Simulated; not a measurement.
A short convergence ladder for PbO (P4mm, 4 atoms in the cell)

```
PbO
1.0
    3.99194     0.00000     0.00000
    0.00000     3.99194     0.00000
    0.00000     0.00000     5.03506
Pb O
2 2
Cartesian
  1.99597   0.00000   3.90182
  0.00000   1.99597   1.18324
  1.99597   1.99597   0.00000
  0.00000   0.00000   0.00000
```

Base method: PBE (plane waves, PAW).

Base settings: basis.ecutwfc = 30.9 Ry; kpoints.mp_grid.grid = 6 6 5; hamiltonian.xc = pbe; hamiltonian.pseudopotentials = {kind: paw} (the program's default PAW files); scf.occupations.method = fermi_dirac; scf.occupations.width = 0.0015 Ry.

**The width of Fermi-Dirac smearing**

The mesh stays at the base's, so the ladder's end is converged at best in this setting alone.

Only quantities that move along the ladder and can be compared are tabulated.

```tsv
scf.occupations.width	free energy less the last step's (meV/atom)	pressure (GPa)	largest difference of a force vector from the last step's (eV/Å)
0.0735 Ry	-302.33	9.27	0.685
0.0367 Ry	-23.84	5.61	0.090
0.0147 Ry	-0.25	5.23	0.004
0.0073 Ry	0.00	5.23	0.000
```

Widest scf.occupations.width that holds the forces within 0.01 eV/Å of the last step, with all finer ones: 0.0147 Ry; the step before is off by 0.090 eV/Å.

Widest scf.occupations.width that holds the pressure within 0.5 GPa of the last step, with all finer ones: 0.0367 Ry; the step before is off by 4.0 GPa.

Widest scf.occupations.width that holds the free energy within 0.5 meV/atom of the last step, with all finer ones: 0.0147 Ry; the step before is off by 24 meV/atom.

On the base run: the starting cell has typed, rounded lattice constants, without a prior relaxation at this level. Its lattice was rescaled by up to half a per cent. One atom was moved a little off its site on purpose. In the base run, with a pressure of about 5 GPa the cell is away from its equilibrium volume at this level. The program's pressure includes its estimate of the finite-basis (Pulay) stress.

Keys are those of the program.
